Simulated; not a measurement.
A 16-atom cell of In(As,Sb) started in the zinc blende structure, site fractions As 0.250, Sb 0.750, short-range order -0.33 among the nearest mixed sites of the first mixed sublattice (0 is random, a negative value favours unlike neighbours), an ordered arrangement in which As has only Sb as nearest neighbours on the mixed sublattice, relaxed from a start without symmetry. The mixed sublattice has 8 sites.

The mixing enthalpy is taken against the end members in the zinc blende type, relaxed in the same cell and mesh.

Methods: PBE (plane waves to 420 eV, PAW); PBE with spin-orbit coupling (plane waves to 420 eV, PAW). Geometries and values that name no level are of the first. Values not marked SOC have no spin–orbit coupling. Its k-point mesh 4×4×4, Fermi–Dirac width 0.01 eV.

```json
[
 {"cell": "InAs", "energy at zero smearing (eV)": "-83635.726"},
 {"cell": "InSb", "energy at zero smearing (eV)": "-96660.668"},
 {"cell": "In4AsSb3", "energy at zero smearing (eV)": "-93404.190"}
]
```

Question: Work out the mixing enthalpy per mixed site and the interaction parameter Ω of a regular solution.

Answer: With x = 6/8 of the second end member, ΔH = [-93404.190 − 2/8 × (-83635.726) − 6/8 × (-96660.668)] / 8 = 30.3 meV against the separate end members. Ω = ΔH / x(1 − x) = 162 meV, for this ordered arrangement; a random alloy's value can differ.
